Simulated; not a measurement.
Cell of (AlN)6/(GaN)6 zinc blende (001) superlattice on AlN -2.0% (AlN and GaN held in this type, which need not be the stable form), with its geometry taken from a PBE run:

```
CELL_PARAMETERS angstrom
      3.05120     0.00000     0.00000
      0.00000     3.05120     0.00000
      0.00000     0.00000    27.79272
ATOMIC_POSITIONS crystal
  Al 0.00000 0.00000 0.00060
  N  0.50000 0.00000 0.04096
  Al 0.50000 0.50000 0.08136
  N  0.00000 0.50000 0.12176
  Al 0.00000 0.00000 0.16215
  N  0.50000 0.00000 0.20255
  Al 0.50000 0.50000 0.24294
  N  0.00000 0.50000 0.28333
  Al 0.00000 0.00000 0.32373
  N  0.50000 0.00000 0.36413
  Al 0.50000 0.50000 0.40449
  N  0.00000 0.50000 0.44440
  Ga 0.00000 0.00000 0.48775
  N  0.50000 0.00000 0.53073
  Ga 0.50000 0.50000 0.57368
  N  0.00000 0.50000 0.61663
  Ga 0.00000 0.00000 0.65959
  N  0.50000 0.00000 0.70255
  Ga 0.50000 0.50000 0.74550
  N  0.00000 0.50000 0.78846
  Ga 0.00000 0.00000 0.83141
  N  0.50000 0.00000 0.87436
  Ga 0.50000 0.50000 0.91734
  N  0.00000 0.50000 0.96069
```

Level of theory: HSE06 with spin-orbit coupling (plane waves to 420 eV, PAW).  Its k-point mesh 6×6×1, Fermi–Dirac width 0.01 eV. HSE06 ran on meshes of its own (6×6×1); its edges and gaps are taken over the mesh and over extra points off it, mostly where PBE has its edges.

Q: Give the plane-averaged electrostatic potential energy of an electron along the normal (the smooth PAW potential), about its mean over the cell.

A: (z (Å), V (eV)): (0.000, 1.26); (0.434, 1.08); (0.869, -0.96); (1.448, -0.77); (1.882, 1.15); (2.316, 1.25); (2.750, 0.86); (3.329, -1.66); (3.764, -0.41); (4.198, 1.22); (4.632, 1.24); (5.211, -0.21); (5.645, -1.69); (6.080, -0.04); (6.514, 1.23); (7.093, 1.19); (7.527, -0.58); (7.961, -1.61); (8.396, 0.33); (8.975, 1.26); (9.409, 1.09); (9.843, -0.92); (10.278, -1.42); (10.712, 0.68); (11.291, 1.26); (11.725, 0.81); (12.159, -1.19); (12.594, -0.49); (13.173, 0.16); (13.607, -0.73); (14.041, 0.52); (14.475, -0.24); (15.054, -0.11); (15.489, 0.43); (15.923, -0.74); (16.357, 0.28); (16.936, -0.57); (17.370, -0.43); (17.805, 0.60); (18.239, -0.69); (18.673, -0.02); (19.252, -0.24); (19.687, -0.74); (20.121, 0.65); (20.555, -0.57); (21.134, 0.28); (21.568, 0.06); (22.003, -0.99); (22.437, 0.57); (23.016, -0.69); (23.450, -0.01); (23.884, 0.31); (24.319, -1.11); (24.898, 0.65); (25.332, -0.58); (25.766, -0.29); (26.200, 0.57); (26.779, -1.42); (27.214, 0.26); (27.648, 1.24)
